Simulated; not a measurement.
The reference is a 12-atom supercell of Rb in the bcc (W type) structure (space group Im-3m, No. 229; a = 5.6710 Å) at its relaxed geometry.

Calculations: PBE, PAW, 420 eV (spin-orbit coupling left out).

For the base:

| Property | Value |
|---|---|
| Pressure | 0.0 GPa |
| Mean distance from the defect site to its nearest host atoms | 4.91 Å |

Perturbation: one Rb atom is replaced by Ca, atoms relaxed at fixed cell, starting from a slightly rattled geometry.

Problem. How does this affect the largest displacement of a host atom from its site in the perfect cell, pressure and mean distance from the defect site to its nearest host atoms?

Solution. The largest displacement of a host atom from its site in the perfect cell is 0.23 Å; the pressure goes from zero to -0.2 GPa; the mean distance from the defect site to its nearest host atoms decreases by 0.12 Å (4.91 Å → 4.79 Å).

The cell is small, so the values are those of an ordered compound at a high defect concentration; dilute-limit values will differ. All final runs are without spin polarisation. An odd electron count without spin: Rb11Ca. The defect cell is not spin-polarised.
